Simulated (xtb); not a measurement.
xtb 6.7.1, GFN1-xTB: Co(OH)(fmdH)(NH3)2 ([NH3]->[Co]1(<-[NH3])([OH])[NH]C=[NH]->1), charge 0, multiplicity 4, 17 atoms. The geometry is a generated start, not checked to be a minimum at this level.

```yaml
run_flags: --grad
method: GFN1-xTB
"--acc": 1 (default)
"--etemp (K)": 300 (default)
basis_functions: 54
valence_electrons: 49
```

```xyz
17

Co     0.2868    -0.0469     0.0670
O      2.1535    -0.0758     0.3680
H      2.5733     0.7753     0.4991
C     -1.0701     1.4678     1.4533
N     -1.0822     0.1561     1.5389
N     -0.4522     1.9697     0.4235
H     -1.5762     2.0973     2.2028
H     -1.5409    -0.2239     2.3587
H     -0.3903     2.9806     0.3936
N      0.3909    -2.3024    -0.0204
H      0.0300    -2.8855    -0.7646
H      0.0417    -2.6446     0.8651
H      1.4032    -2.3651    -0.0022
N     -0.1512     0.2031    -2.0973
H     -0.8631     0.9246    -2.1450
H     -0.4543    -0.6002    -2.6355
H      0.7010     0.5699    -2.5050
```

Charge 0 and multiplicity 4 are set for this test and not shown to be the ground state. GFN-xTB has no spin term: --uhf 3 sets the occupations alone.

One run each on 1 thread. Values of broydamp tried: 0.02, 0.05, 0.1, 0.2, 0.4 (default), 0.6, 0.8, 1.

Task: Which value of broydamp needs the fewest SCC iterations, and what happens away from it?

Result: Fewest SCC iterations: 0.4 (default) with 13. The count rises to 31 at 0.02. All converge to one solution.

| broydamp | SCC iterations | end |
|---|---|---|
| 0.02 | 31 | same solution |
| 0.05 | 22 | same solution |
| 0.1 | 19 | same solution |
| 0.2 | 16 | same solution |
| 0.4 (default) | 13 | same solution |
| 0.6 | 15 | same solution |
| 0.8 | 18 | same solution |
| 1 | 19 | same solution |
